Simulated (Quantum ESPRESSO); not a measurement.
## Sensitivity of a calculation on Ni3Fe (P1, 4 atoms in the cell) to its settings

```xyz
4
Lattice="3.5500 0.0000 0.0000 0.0000 3.5500 0.0000 0.0000 0.0000 3.5500" Properties=species:S:1:pos:R:3 pbc="T T T"
Fe     0.0174     0.0172     0.0223
Ni    -0.0024     1.7818     1.7508
Ni     1.7590    -0.0185     1.7843
Ni     1.7760     1.7695    -0.0074
```
Moments meant for the start (each program seeds them in its own way; μB, in the order of the atoms Fe Ni Ni Ni): 3.0 0.5 0.5 0.5.

Base run A: Quantum ESPRESSO with PBE, PSlibrary PAW (PBE) pseudopotentials, self-consistent single point.

Its settings: ecutwfc = 55 Ry; ecutrho = 330 Ry; occupations = smearing; smearing = marzari-vanderbilt; degauss = 0.0099958 Ry; nspin = 2; potentials = {Fe: Fe.pbe-n-kjpaw_psl.1.0.0.UPF, Ni: Ni.pbe-n-kjpaw_psl.1.0.0.UPF}; K_POINTS = automatic 5 5 5 0 0 0; conv_thr = 1e-10 Ry; mixing_beta = 0.4.

The starting cell has typed, rounded lattice constants, without a prior relaxation at this level. Its atoms were displaced at random from the sites of space group no. 221. The magnetic order is the one reached from the typed start; others were not searched systematically. Without a gap this mesh is coarse (it stands for a supercell whose shortest vector is 18 Å).

ΔF is the free energy per atom less that of run A. A dash stands where there is no value to compare (another energy zero or no entropy term, no result, no spin, no clean gap, or a mesh too coarse for one). Total energies depend on the potentials, the functional and any Hubbard or dispersion term, so they are compared only between runs that share all of them.

Run A gave: pressure (GPa) -0.49; largest force (eV/Å) 0.324; size of the net moment (μB/atom) 1.22; k-points 63.

Runs:
- B: input_dft: default → blyp [BLYP]
- C: degauss: 0.0099958 Ry → 0.02205 Ry
- D: K_POINTS: automatic 5 5 5 0 0 0 → automatic 2 2 2 1 1 1
- E: degauss: 0.0099958 Ry → 0.000146997 Ry
- F: vdw_corr: default → grimme-d3; dftd3_version: default → 4; dftd3_threebody: default → false [PBE-D3(BJ)]
- G: ecutwfc: 55 Ry → 50 Ry; ecutrho: 330 Ry → 300 Ry
- H: lattice scaled by 1.015; ecutwfc: 55 Ry → 33 Ry; ecutrho: 330 Ry → 198 Ry
- I: input_dft: default → vdw-df2-b86r [rev-vdW-DF2]

Task: What does run H change against A?

Result: The free energy rises by 77.9 meV/atom, the pressure goes from -0.49 to -10.38 GPa, the largest force goes from 0.324 to 0.264 eV/Å and the size of the net moment stays at 1.22 μB/atom.

Task: What does run B change against A?

Result: The pressure goes from -0.49 to 8.51 GPa, the largest force goes from 0.324 to 0.304 eV/Å and the size of the net moment stays at 1.22 μB/atom.

Task: What does run I change against A?

Result: The pressure goes from -0.49 to -5.50 GPa, the largest force goes from 0.324 to 0.300 eV/Å and the size of the net moment stays at 1.22 μB/atom.

```json
[
 {"run": "A", "ΔF (meV/atom)": "0.00", "pressure (GPa)": "-0.49", "largest force (eV/Å)": "0.324", "size of the net moment (μB/atom)": "1.22", "k-points": "63"},
 {"run": "B", "ΔF (meV/atom)": "–", "pressure (GPa)": "8.51", "largest force (eV/Å)": "0.304", "size of the net moment (μB/atom)": "1.22", "k-points": "63"},
 {"run": "C", "ΔF (meV/atom)": "1.19", "pressure (GPa)": "-0.37", "largest force (eV/Å)": "0.323", "size of the net moment (μB/atom)": "1.24", "k-points": "63"},
 {"run": "D", "ΔF (meV/atom)": "-83.3", "pressure (GPa)": "-3.98", "largest force (eV/Å)": "0.380", "size of the net moment (μB/atom)": "1.00", "k-points": "4"},
 {"run": "E", "ΔF (meV/atom)": "0.91", "pressure (GPa)": "-0.44", "largest force (eV/Å)": "0.317", "size of the net moment (μB/atom)": "1.22", "k-points": "63"},
 {"run": "F", "ΔF (meV/atom)": "–", "pressure (GPa)": "-6.74", "largest force (eV/Å)": "0.323", "size of the net moment (μB/atom)": "1.22", "k-points": "63"},
 {"run": "G", "ΔF (meV/atom)": "7.3", "pressure (GPa)": "-1.39", "largest force (eV/Å)": "0.323", "size of the net moment (μB/atom)": "1.22", "k-points": "63"},
 {"run": "H", "ΔF (meV/atom)": "77.9", "pressure (GPa)": "-10.38", "largest force (eV/Å)": "0.264", "size of the net moment (μB/atom)": "1.22", "k-points": "63"},
 {"run": "I", "ΔF (meV/atom)": "–", "pressure (GPa)": "-5.50", "largest force (eV/Å)": "0.300", "size of the net moment (μB/atom)": "1.22", "k-points": "63"}
]
```
